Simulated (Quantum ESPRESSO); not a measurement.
Checking a run of Quantum ESPRESSO on HfOs (Pm-3m, 2 atoms in the cell). The aim is a self-consistent single point with DFT, LDA (PZ), plane waves, GBRV 1.5 ultrasoft (LDA) pseudopotentials.

Cell that was meant: a = 3.2390 Å, b = 3.2390 Å, c = 3.2390 Å, α = 90.00°, β = 90.00°, γ = 90.00°.

Part of the input:

```fortran
 mixing_beta = 0.7
/
ATOMIC_SPECIES
Os   190.2300  hf_lda_v1.uspp.F.UPF
Hf   178.4900  os_lda_v1.2.uspp.F.UPF
ATOMIC_POSITIONS angstrom
Os  1.6195000000    1.6195000000    1.6195000000
Hf  0.0000000000    0.0000000000    0.0000000000
K_POINTS automatic
8 8 8  0 0 0
CELL_PARAMETERS alat
```

Output (repeated stretches shortened):

```
     Message from routine setup:
     using ibrav=0 with symmetry is DISCOURAGED, use correct ibrav instead
     G-vector sticks info
   [... lines left out ...]
        k(    2) = (   0.0000000   0.0000000   0.1250000), wk =   0.0234375
        k(    3) = (   0.0000000   0.0000000   0.2500000), wk =   0.0234375
   [... 32 lines left out ...]

     Dense  grid:    22119 G-vectors     FFT dimensions: (  36,  36,  36)

     Smooth grid:     7809 G-vectors     FFT dimensions: (  25,  25,  25)

     Initial potential from superposition of free atoms

     starting charge      25.5000, renormalised to      28.0000

     negative rho (up, down):  2.944E-01 0.000E+00
     Self-consistent Calculation

     iteration #  1     ecut=    40.00 Ry     beta= 0.70

---- Real-time Memory Report at c_bands before calling an iterative solver
           242 MiB given to the printing process from OS
            35 MiB allocation reported by mallinfo(arena+hblkhd)
------------------

     negative rho (up, down):  2.858E-01 0.000E+00

     total energy              =    -356.40119047 Ry
     estimated scf accuracy    <       2.70218034 Ry

     iteration #  2     ecut=    40.00 Ry     beta= 0.70

   [... lines left out ...]
            48 MiB allocation reported by mallinfo(arena+hblkhd)
------------------

     negative rho (up, down):  2.730E-01 0.000E+00

     total energy              =    -357.45776751 Ry
     estimated scf accuracy    <          4.0E-10 Ry

     iteration # 13     ecut=    40.00 Ry     beta= 0.70

---- Real-time Memory Report at c_bands before calling an iterative solver
           259 MiB given to the printing process from OS
            48 MiB allocation reported by mallinfo(arena+hblkhd)
------------------

     negative rho (up, down):  2.730E-01 0.000E+00
     End of self-consistent calculation

     the Fermi energy is    20.4156 ev

!    total energy              =    -357.45776751 Ry
     estimated scf accuracy    <          1.8E-11 Ry
     smearing contrib. (-TS)   =      -0.00005000 Ry
     internal energy E=F+TS    =    -357.45771750 Ry

     convergence has been achieved in  13 iterations

     negative rho (up, down):  2.730E-01 0.000E+00

     Forces acting on atoms (cartesian axes, Ry/au):

     atom    1 type  1   force =     0.00000000    0.00000000    0.00000000
     atom    2 type  2   force =     0.00000000    0.00000000    0.00000000

     Total force =     0.000000     Total SCF correction =     0.000000

     negative rho (up, down):  2.730E-01 0.000E+00
          total   stress  (Ry/bohr**3)                   (kbar)     P=      -92.29
  -0.00062736   0.00000000   0.00000000          -92.29        0.00        0.00
   0.00000000  -0.00062736   0.00000000            0.00      -92.29        0.00
   0.00000000   0.00000000  -0.00062736            0.00        0.00      -92.29

   JOB DONE.
```

### Question
Is anything amiss in this input, and did it matter?

### Answer
The input is wrong, but here it did no harm to the energy, Fermi level or pressure. The fault is potential files assigned to the wrong elements. Each file describes one element; swapped files give the atoms the wrong cores and charges. To fix it, match the files to the elements. The run converged in 13 iterations, and against the sound input the pressure stays at -9.23 GPa. That is due to this structure: in the CsCl-type cell the two sites are equivalent, so exchanging the elements gives the same crystal with its origin shifted. Where the sites differ, the same slip would describe another crystal. Even here, anything read by atom label would belong to the other element.

The sound input it was made from differs as follows (other fixes are possible):
```diff
-Os   190.2300  hf_lda_v1.uspp.F.UPF
-Hf   178.4900  os_lda_v1.2.uspp.F.UPF
+Os   190.2300  os_lda_v1.2.uspp.F.UPF
+Hf   178.4900  hf_lda_v1.uspp.F.UPF
-Os  1.6195000000    1.6195000000    1.6195000000
-Hf  0.0000000000    0.0000000000    0.0000000000
+Os    1.6195000000    1.6195000000    1.6195000000
+Hf    0.0000000000    0.0000000000    0.0000000000
```

With that input, the run converged in 13 iterations: free energy E − TS -4863.4607 eV; Fermi level (on the code's own zero) 20.42 eV; pressure -9.23 GPa (DFT, LDA (PZ), plane waves, GBRV 1.5 ultrasoft (LDA) pseudopotentials).

On the sound input: the starting cell comes from a database of published, mostly measured structures (it also holds non-ambient and calculated ones), without a prior relaxation at this level. Spin polarisation is off. With a pressure of about -9 GPa the cell is away from its equilibrium volume at this level.
